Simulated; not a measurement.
Consider ZrC in the rock salt structure (space group Fm-3m, No. 225; a = 4.709 Å; relaxed with 0.1 eV smearing). Axes: x, y, z lie along the cube axes.

Level of theory: Kohn–Sham DFT with the PBE functional, run with PAW and 420 eV plane waves, no spin-orbit coupling.

Strains are applied to the cell and any free atomic positions relax.

One change was made to it. Results:

| quantity | base | after |
|---|---|---|
| energy relative to the base (free energy F) | 0 meV/atom | +1.8 meV/atom |
| shortest interatomic distance | 2.354 Å | 2.354 Å |

Problem. Which change produced these results?
A. uniaxial strain ε_zz = +1.00 %
B. uniaxial strain ε_zz = +2.50 %
C. uniaxial strain ε_zz = +0.50 %

Solution. A, uniaxial strain ε_zz = +1.00 %. For comparison, the energy relative to the base in the other runs: uniaxial strain ε_zz = +2.50 % gives +11 meV/atom; uniaxial strain ε_zz = +0.50 % gives +0.5 meV/atom.

No phonon test of stability was made. The final runs are not spin-polarised.
